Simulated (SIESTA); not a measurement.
## A short convergence ladder for Li₂O (Fm-3m, 3 atoms in the cell)

```yaml
crystal:
  lattice:
    - [0.00000, 2.29845, 2.29845]
    - [2.29845, 0.00000, 2.29845]
    - [2.29845, 2.29845, 0.00000]
  atoms:
    - { symbol: Li, position: [0.25000, 0.25000, 0.25000] }
    - { symbol: Li, position: [0.75000, 0.75000, 0.75000] }
    - { symbol: O, position: [0.00000, 0.00000, 0.00000] }
```

Base method: LDA PW92, numerical atomic orbitals DZP, PseudoDojo LDA standard norm-conserving potentials (rewritten from UPF to PSML) run with SIESTA.

Base settings: XC.functional = LDA; XC.authors = PW92; potentials = PseudoDojo LDA standard; PAO.BasisSize = DZP; PAO.EnergyShift = 0.01 Ry; MeshCutoff = 300 Ry; kgrid.MonkhorstPack = 8 8 8; OccupationFunction = FD; ElectronicTemperature = 0.02 eV; PAO.Polarization.NonPerturbative = true.

Core times come from one kind of shared machine, to one figure; runs under 30 s give none.

**The force threshold of a relaxation**

On Li₂O (I4mm, 3 atoms in the cell): one atom moved by 0.15 angstrom.

In this ladder: MD.TypeOfRun = FIRE; MD.Steps = 40.

The mesh stays at the base's, so the ladder's end is converged at best in this setting alone.

Only quantities that move along the ladder and can be compared are tabulated.

```tsv
MD.MaxForceTol	free energy less the last step's (meV/atom)	largest force left (eV/Å)	relaxation steps	core time / last (rough)
0.2 eV/Ang	0.52	0.1271	5	0.2
0.1 eV/Ang	0.24	0.0845	8	0.3
0.05 eV/Ang	0.05	0.0374	10	0.4
0.03 eV/Ang	0.01	0.0103	11	0.3
0.02 eV/Ang	0.01	0.0103	11	0.4
0.01 eV/Ang	0.00	0.0088	22	0.6
0.005 eV/Ang	0.00	0.0030	25	1
```

Coarsest MD.MaxForceTol that holds the free energy within 0.2 meV/atom of the last step, with all finer ones: 0.05 eV/Ang, at about 0.4 of the last step's time; the step before is off by 0.24 meV/atom.

Coarsest MD.MaxForceTol that holds the largest force left within 0.02 eV/Å of the last step, with all finer ones: 0.03 eV/Ang, at about 0.3 of the last step's time; the step before is off by 0.034 eV/Å.

On the base run: the starting cell has typed, rounded lattice constants, without a prior relaxation at this level. Its lattice was rescaled by up to half a per cent. Values carry the incompleteness of an atom-centred basis. In the base run, with a pressure of about -7 GPa the cell is away from its equilibrium volume at this level.

Left out of this page: 2 runs of the series failed or unconverged.
